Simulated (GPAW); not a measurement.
# A worked fit of the energy of slabs against their depth, with one run withheld: a (110) slab of CdSe (cut from a parent of space group no. 216; 12 atoms in the cell)

```
CdSe
1.0
    6.08025     0.00000     0.00000
    0.00000     4.29939     0.00000
    0.00000     0.00000    24.74852
Cd Se
6 6
Cartesian
  0.00000   1.07485   9.14970
  3.04013   3.22454   7.00000
  0.00000   1.07485  13.44911
  3.04013   3.22454  11.29941
  0.00000   1.07485  17.74853
  3.04013   3.22454  15.59882
  1.52006   1.07485   7.00000
  4.56019   3.22454   9.14970
  1.52006   1.07485  11.29941
  4.56019   3.22454  13.44911
  1.52006   1.07485  15.59882
  4.56019   3.22454  17.74853
```
(The smallest cell of the table.)

Level of theory: LDA (Perdew-Wang 92), GPAW PAW datasets LDA (gpaw-data 1.0.1) (plane waves; GPAW).

Base settings: mode = pw; ecut = 600 eV; xc = LDA; kpts = 2 3 1; mesh shift (steps) = 0 0 0; occupations.name = fermi-dirac; occupations.width = 0.01 eV; nbands = -16; symmetry.symmorphic = false; symmetry.tolerance = 0.0005.

The starting cell has typed, rounded lattice constants, without a prior relaxation at this level. The slab is cut from that crystal, and its faces are unrelaxed. Its lattice was rescaled by up to half a per cent. Spin polarisation is off, though cut faces can carry moments. Forces in the cell shown exceed 1 eV/Å.

Deep slabs follow E = 2Aγ + N·e, so a straight line through E against N gives the surface energy without a separate bulk run; a round N·e is taken off to keep the numbers short. The area A is 26.141 Å².

| atoms N | E − N·(-3.377 eV) (eV) |
|---|---|
| 12 | 1.3626 |
| 16 | 1.0275 |
| 20 | ? |
| 24 | 0.3474 |
| 28 | 0.0067 |

Fit the line to the 4 rows given and predict the withheld one.

Means: x̄ = 20.000, ȳ = 0.68605. Σ(x − x̄)(y − ȳ) = -13.57 and Σ(x − x̄)² = 160.0, so b = -0.08480 and a = ȳ − b·x̄ = 2.3821; γ = a/2A = 0.730 J/m² (unrelaxed) and e = -3.4618 eV per atom. The largest residual of the fitted rows is 0.0022. At x = 20 the line gives 0.6861 eV. The run gave 0.6879 eV, a miss of 0.0018 eV. The table is a window of a longer ladder. The rows were chosen because the form fits them, the withheld one included, so this shows the method and is no test of the form.

Left out of this page: 1 run of the series outside the window shown, repeating another row's setting, or not comparable.
